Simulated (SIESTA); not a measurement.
# Several settings converged on TiC (I4mm, 2 atoms in the cell)

```
TiC
1.0
    0.00000     2.15850     2.15850
    2.15850     0.00000     2.15850
    2.15850     2.15850     0.00000
Ti C
1 1
Direct
  0.01158   0.01158   0.98842
  0.50000   0.50000   0.50000
```

Base method: GGA PBE, numerical atomic orbitals TZP, PseudoDojo PBE standard norm-conserving potentials (rewritten from UPF to PSML) in SIESTA.

Base settings: XC.functional = GGA; XC.authors = PBE; potentials = PseudoDojo PBE standard; PAO.BasisSize = TZP; PAO.EnergyShift = 0.005 Ry; MeshCutoff = 300 Ry; kgrid.MonkhorstPack = 6 6 6; OccupationFunction = FD; ElectronicTemperature = 0.1 eV; MaxSCFIterations = 150.

**The k-point mesh at a smearing width of 0.02 eV**

In this ladder: ElectronicTemperature = 0.02 eV.

Only quantities that move along the ladder and can be compared are tabulated.

```csv
kgrid.MonkhorstPack,free energy less the last step's (meV/atom),pressure (GPa),largest difference of a force vector from the last step's (eV/Å)
5 5 5,17.61,2.28,0.289
6 6 6,4.84,2.00,0.061
7 7 7,3.25,2.03,0.050
10 10 10,0.59,2.07,0.011
14 14 14,0.18,2.03,0.005
17 17 17,0.18,2.04,0.000
26 26 26,0.00,2.03,0.000
```

Coarsest kgrid.MonkhorstPack that holds the free energy within 1 meV/atom of the last step, with all finer ones: 10 10 10; the step before is off by 3.2 meV/atom.

Coarsest kgrid.MonkhorstPack that holds the forces within 0.02 eV/Å of the last step, with all finer ones: 10 10 10; the step before is off by 0.050 eV/Å.

Coarsest kgrid.MonkhorstPack that holds the pressure within 0.2 GPa of the last step, with all finer ones: 6 6 6; the step before is off by 0.24 GPa.

**The width of Fermi-Dirac smearing**

In this ladder: kgrid.MonkhorstPack = 10 10 10.

Narrow widths need finer meshes than wide ones, so the last steps can hold mesh noise.

Only quantities that move along the ladder and can be compared are tabulated; pressure and forces are left out, as mesh noise rules them at narrow widths.

```csv
ElectronicTemperature,free energy less the last step's (meV/atom)
1 eV,-593.96
0.5 eV,-94.25
0.3 eV,-24.97
0.1 eV,0.00
```

Widest ElectronicTemperature that holds the free energy within 5 meV/atom: not settled: the last two steps still differ by 25 meV/atom, over half the tolerance, so the ladder does not show it.

**The SCF threshold**

In this ladder: SCF.DM.Tolerance = default; SCF.DM.Converge = false; SCF.H.Converge = false; SCF.FreeE.Converge = true.

The mesh stays at the base's, so the ladder's end is converged at best in this setting alone.

Only quantities that move along the ladder and can be compared are tabulated.

```csv
SCF.FreeE.Tolerance,free energy less the last step's (meV/atom),pressure (GPa)
1.0E-01 eV,7.65,1.28
1.0E-03 eV,0.00,2.05
1.0E-05 eV,0.00,2.08
1.0E-07 eV,0.00,2.08
1.0E-10 eV,0.00,2.07
1.0E-12 eV,0.00,2.07
```

Coarsest SCF.FreeE.Tolerance that holds the pressure within 0.05 GPa of the last step, with all finer ones: 1.0E-03 eV; the step before is off by 0.79 GPa.

Coarsest SCF.FreeE.Tolerance that holds the free energy within 2 meV/atom of the last step, with all finer ones: 1.0E-03 eV; the step before is off by 7.6 meV/atom.

On the base run: the starting cell has typed, rounded lattice constants, without a prior relaxation at this level. Its lattice was rescaled by up to half a per cent. One atom was moved a little off its site on purpose. Spin polarisation is off. Values carry the incompleteness of an atom-centred basis. Without a gap this mesh is coarse (it stands for a supercell whose shortest vector is 18 Å).

Left out of this page: 1 run of the series outside the window shown, repeating another row's setting, or not comparable.
